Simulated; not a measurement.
Take C (space group Im-3m, No. 229; a = 4.362 Å; a sodalite-type framework of four-coordinate carbon, 6 atoms in the primitive cell; a hypothetical phase, not in the database extracts checked) as the base.

Levels (PAW): PBEsol (420 eV, scalar-relativistic without spin-orbit coupling); HSE06 (420 eV, spin-orbit coupling left out).

The geometry is relaxed with PBEsol.

| Item | Value |
|---|---|
| PBEsol lowest conduction level above the VBM at special points | H 4.20 eV; N 4.83 eV; Γ 4.95 eV |

With HSE06 at the same geometry, the lowest conduction level above the VBM at special points becomes H 5.54 eV; N 6.25 eV; Γ 6.32 eV (PBEsol: H 4.20 eV; N 4.83 eV; Γ 4.95 eV).

Single points use the geometry relaxed with PBEsol. The conduction-band minimum lies at none of these special points but on the Γ–H line, so the band gap is smaller than any level listed: 2.45 eV with PBEsol and 3.64 eV with HSE06 (the latter an upper bound, as no full band path was run). The levels and masses belong to the bands next to the band gap. Whether these cells are dynamically stable was not tested.
